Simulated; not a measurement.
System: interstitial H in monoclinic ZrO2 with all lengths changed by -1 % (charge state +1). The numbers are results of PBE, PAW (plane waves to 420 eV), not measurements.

Cell of 96 host sites held at the strained lattice (strain from the relaxed PBE one, atoms relaxed); the Γ point alone; Fermi-Dirac width 0.01 eV, spin-restricted; finite-size errors left in. Static, classical nuclei. The charge state is imposed; whether it is stable for some Fermi level was not computed. Sites that were not tried may lie lower.

Barriers: single points on a 2×2×2 k-point mesh shifted by half a step at the bands' geometries.

A. H moves alone to another site; the atom moves 2.18 Å along (0.20, -0.17, 0.35) of the unit cell; the moving atom starts with neighbours O at 0.99, O at 1.88 Å and ends with O at 0.99, O at 1.95 Å; saddle order not checked.
B. H moves alone to another site; the atom moves 2.54 Å along (-0.27, 0.04, -0.45) of the unit cell; the moving atom starts with neighbours O at 0.99, O at 1.89 Å and ends with O at 0.99, O at 1.88 Å; saddle order not checked, on a symmetry element.

A band can be held on a symmetry element, so unchecked saddle points there may be too high.

Q: Order them by forward barrier (lowest first) at the level PBE, PAW.

A: A (0.38 eV), B (1.32 eV)
